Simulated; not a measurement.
# How far PBE and PBEsol part for Ba, 2 layers

Consider Ba in the bcc (W type) structure (space group Im-3m, No. 229; a = 5.020 Å). Axes: x, y, z lie along the cube axes.

(Cell as relaxed with PBE.)

Levels (PAW, earlier PAW set): PBE (420 eV, without spin-orbit coupling); PBEsol (420 eV, no spin-orbit coupling).

Each level relaxes its own structure.

```tsv
base	PBE	PBEsol
volume per atom	63.25 Å³	58.17 Å³
lattice parameter a	5.020 Å	4.882 Å
band gap	zero	zero
```

It is then changed as follows: a free-standing slab of 2 layers (2 atoms, 1 a layer) is cut normal to [110], with 15 Å of vacuum and the in-plane cell held at bulk.

| quantity | PBE | PBEsol |
|---|---|---|
| excess energy per area of both faces (slab less bulk energy over the cell's area: twice a surface energy) | 0.60 J/m² | ___ |
| shortest interatomic distance | 4.211 Å | ___ |
| band gap | zero | ___ |

Problem. Given the PBE results, estimate those of PBEsol.

Solution. 
- excess energy per area of both faces (slab less bulk energy over the cell's area: twice a surface energy), PBEsol: 0.72 J/m²
- shortest interatomic distance, PBEsol: 4.117 Å
- band gap, PBEsol: zero

PBE's excess energy per area of both faces lies 0.112 J/m² below PBEsol's; PBE's shortest interatomic distance lies 0.094 Å above PBEsol's (2.3 %); the two agree on the band gap. Neither level is exact; PBEsol is the comparison here, not a measurement.

The excess energy carries the mismatch between the slab's and the bulk's meshes. Whether these cells are dynamically stable was not tested.
